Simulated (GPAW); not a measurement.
**A short convergence ladder for SnO (Pm, 4 atoms in the cell)**

```xyz
4
Lattice="3.3718 0.0000 0.0000 0.0000 5.7025 0.0000 0.0000 0.0000 4.2431" Properties=species:S:1:pos:R:3 pbc="T T T"
Sn     0.0000     1.3225     2.2273
Sn     1.6859     4.3800     0.0558
O      0.0000     5.0823     3.1266
O      1.6859     0.6201     1.0050
```

Base method: PBEsol, GPAW PAW datasets PBEsol (made by gpaw-setup) (plane waves; GPAW).

Base settings: mode = pw; ecut = 950 eV; xc = PBEsol; kpts = 3 2 2; mesh shift (steps) = 0 0 0; occupations.name = fixed-uniform; nbands = -6; convergence.bands = -4; symmetry.symmorphic = false; symmetry.tolerance = 0.0005.

Core times come from one kind of shared machine, to one figure; runs under 30 s give none.

**The relaxed cell against the cutoff**

On SnO (Pmn2_1, 4 atoms in the cell): atoms on their sites.

In this ladder: occupations.name = fermi-dirac; occupations.width = 0 eV; convergence.density = 1e-05 e/electron; optimizer = LBFGS; fmax = 0.05 eV/Å.

The mesh stays at the base's, so the ladder's end is converged at best in this setting alone.

Only quantities that move along the ladder and can be compared are tabulated; the gap is left out on so coarse a mesh.

| ecut | relaxed volume (Å³/atom) | relaxation steps | core time / last (rough) |
|---|---|---|---|
| 475 eV | 12.998 | 23 | 0.4 |
| 570 eV | 15.999 | 19 | 0.5 |
| 665 eV | 17.724 | 18 | 0.5 |
| 810 eV | 19.418 | 6 | 0.2 |
| 950 eV | 19.445 | 6 | 0.4 |
| 1140 eV | 19.453 | 6 | 0.5 |
| 1425 eV | 19.442 | 6 | 0.4 |
| 1900 eV | 19.436 | 6 | 1 |

Coarsest ecut that holds the relaxed volume within 0.097 Å³/atom of the last step, with all finer ones: 810 eV, at about 0.2 of the last step's time; the step before is off by 1.7 Å³/atom.

At the lowest cutoff the cell relaxes to a volume 33 % smaller than at the highest.

On the base run: the starting cell comes from a database of computed structures (which also holds hypothetical and non-ambient phases and stackings), without a prior relaxation at this level. Its lattice was rescaled by up to half a per cent. One atom was moved a little off its site on purpose. The mesh is very coarse (it stands for a supercell whose shortest vector is 8 Å): a converged loop gives no converged values here.
